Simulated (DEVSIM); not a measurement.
**abrupt In0.49Ga0.51P p-n junction**

Device: abrupt In0.49Ga0.51P p-n junction, at 300 K.

```csv
layer (left to right),material,thickness (μm),Nd (cm⁻³),Na (cm⁻³),τn (s),τp (s)
1,In0.49Ga0.51P,46.0,-,5.5e16,3e-8,3e-9
2,In0.49Ga0.51P,110,9.1e16,-,3e-9,3e-9
```

Left contact: ohmic. Right contact: ohmic. Voltage is applied to the left contact. Recombination: SRH at mid-gap, radiative, Auger. Mobility is constant in doping.

Constants are typed, rounded textbook-type inputs, not results; the design itself was drawn at random and stands for no fabricated device. Values at 300 K.

| parameter | In0.49Ga0.51P |
|---|---|
| gap (eV) | 1.89 |
| affinity (eV) | 4 |
| permittivity | 11.8 |
| Nc (cm⁻³) | 9e17 |
| Nv (cm⁻³) | 1.3e19 |
| μn (cm²/Vs) | 1500 |
| μp (cm²/Vs) | 80 |
| B (cm³/s) | 1e-10 |
| Cn (cm⁶/s) | 3e-30 |
| Cp (cm⁶/s) | 3e-30 |

Model (solved in DEVSIM): 1D drift-diffusion, Boltzmann statistics, complete ionisation; no tunnelling, impact ionisation, image-force lowering or self-heating.

```
Quantity                                            Result
---------------------------------------------  -----------
Potential step across the device at zero bias      1.689 V
Largest field in the device at zero bias       130000 V/cm
Dark forward voltage at 1 A/cm²                    1.522 V
Dark forward voltage at 100 A/cm²                  2.045 V
```

Dark reverse current:

| V (V) | J (A/cm²) |
|---|---|
| -0.50 | -1.0e-14 |
| -0.75 | -1.8e-14 |
| -1.00 | -2.7e-14 |
| -1.50 | -4.5e-14 |
| -2.00 | -6.0e-14 |
| -2.50 | -7.5e-14 |
| -3.25 | -9.6e-14 |
| -4.00 | -1.1e-13 |
| -5.00 | -1.4e-13 |

Dark forward current:

(V (V), J (A/cm²)): (0.10, 1.6e-14); (0.20, 1.3e-13); (0.35, 2.6e-12); (0.45, 1.8e-11); (0.55, 1.3e-10); (0.70, 2.6e-9); (0.80, 1.9e-8); (0.95, 3.8e-7); (1.05, 2.9e-6); (1.15, 2.3e-5); (1.30, 0.00073); (1.40, 0.016); (1.50, 0.51); (1.65, 12); (1.75, 29); (1.90, 61); (2.00, 87); (2.10, 120); (2.25, 170); (2.35, 210)
